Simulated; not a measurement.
Amorphous alumina (Al42O63), 105 atoms at 3.19 g/cm³, one PBE-relaxed geometry, zone centre. Methods: PBE, scalar-relativistic without spin-orbit coupling; r2SCAN, scalar-relativistic without spin-orbit coupling. Plane waves to 420 eV (r2SCAN 500 eV). At PBE the levels at the filled edge of the gap are localised (band-tail or defect states), and the nearest spread-out levels lie 4.0 eV apart at the zone centre. All rungs ran without spin polarisation.

The cell was made by melting and quenching with the CHGNet potential and then relaxed with DFT. O atoms were pushed apart under 1.9 Å during the dynamics, to hinder bonds among them. The hot cell started wider than the set density and was brought back towards it in steps. It is the lowest in DFT energy of 2 quenches. It is a model cell: composition and starting density were chosen by hand, and all elements were melted together. No dispersion term was used. Its density started from a set value of 3.19 and ended at 3.19 g/cm³. Cooling (nominally 110 K/ps over its main leg) ran many orders faster than in experiment, which tends to leave more defects and strain. A cell of this size samples the disorder only roughly. The volume was free in the relaxation, at fixed shape. Stress components on the final sampling reach 2.0 GPa.

The relaxation ran on the zone centre alone. At PBE the level gap is 3.43 eV on a 2×2×2 Γ-centred mesh, and the spacing at the zone centre alone 3.43 eV.

Task: What zone-centre spacing does r2SCAN give, roughly?

Result: 4.08 eV (+0.65 eV against PBE).

The highest filled and the lowest empty state spread over these numbers of atoms (participation numbers): PBE: 4.6 and 79.3; r2SCAN: 4.4 and 75.7.
